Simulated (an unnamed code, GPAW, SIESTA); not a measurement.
TlCuO2 (P6_3/mmc, 8 atoms in the cell) computed with different codes at matched settings

Self-consistent single point.

```yaml
crystal:
  lattice:
    - [3.53703, 0.00000, 0.00000]
    - [-1.76852, 3.06316, 0.00000]
    - [0.00000, 0.00000, 11.77167]
  atoms:
    - { symbol: Tl, position: [0.00000, 0.00000, 0.50000] }
    - { symbol: Tl, position: [0.00000, 0.00000, 0.00000] }
    - { symbol: Cu, position: [0.33333, 0.66667, 0.25000] }
    - { symbol: Cu, position: [0.66667, 0.33333, 0.75000] }
    - { symbol: O, position: [0.33333, 0.66667, 0.40433] }
    - { symbol: O, position: [0.66667, 0.33333, 0.59567] }
    - { symbol: O, position: [0.66667, 0.33333, 0.90433] }
    - { symbol: O, position: [0.33333, 0.66667, 0.09567] }
```

Shared settings, as the unnamed code writes them: kpoints.mp_grid.grid = 9 9 3; scf.occupations.method = gaussian; scf.occupations.width = 0.05 eV. Potentials and cutoffs stand in the table.

| code | model | pressure (GPa) | largest force (eV/Å) | cutoff |
|---|---|---|---|---|
| GPAW | PBEsol+U, GPAW PAW datasets PBEsol (made by gpaw-setup) | – | 0.403 | 900 eV |
| unnamed code | PBEsol+U, PAW files made with PBE | -4.56 | 0.160 | default |
| SIESTA | GGA PBEsol+U, numerical atomic orbitals DZP, PseudoDojo PBEsol standard norm-conserving potentials (rewritten from UPF to PSML) | -5.44 | 0.395 | grid 300 Ry |

Hubbard term: [{species: Cu, l: d, u_eff: 2.0}] eV.

A dash marks a value that a program does not give, or that is left out as unsure.

No clean gap comes from GPAW, the unnamed code and SIESTA: levels at the Fermi energy touch, overlap or are partly filled at this smearing.

On the unnamed code's run: spin-orbit coupling is off. Spin polarisation is off, so a magnetic state, if there is one, cannot be reached. The U value is a test value, and with U on an open shell several self-consistent states can exist.

The spread over the programs that give each value: pressure within 0.88 GPa; largest force within 0.243 eV/Å.

SIESTA uses small atom-centred bases, whose incompleteness enters pressures, forces and empty levels differently from a plane-wave cutoff. The unnamed code's pressure is given at a fixed set of plane waves, as the other plane-wave codes print theirs; with its correction for the finite basis it is -4.29 GPa (the shift of 0.27 GPa shows how far the cutoff is from converged). The pressure of GPAW is left out: its cutoff lies under the one at which its stress was checked. The same U acts on different projectors in each program, which moves gaps, moments and pressures.

The starting cell comes from a database of computed structures (which also holds hypothetical and non-ambient phases and stackings), without a prior relaxation at this level.

Keys are those of the unnamed code.
